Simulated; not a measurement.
Terminations of the (100) face of zinc-blende BN against the chemical potential of N. Δμ(N) runs from -2.35 eV (B-rich) to 0 (N-rich), a span set by the bulk's formation energy; reservoirs: alpha boron, ½ N2(g). Values are surface energies in J/m², without vibrational terms. Labels give the top and bottom planes; other terminations than these are not in the comparison. The slabs are relaxed in 1×1 cells, which rule out dimers and other reconstructions that could lower the energies.

Level of theory: PBE (plane waves to 420 eV, PAW).

Terminations: N / N (excess 1 N); B / B (excess 1 B).

Task: Which termination is lowest at each limit, and at what surface energy?

Result: B-rich: B / B (excess 1 B), 7.06 J/m²; N-rich: N / N (excess 1 N), 7.23 J/m².
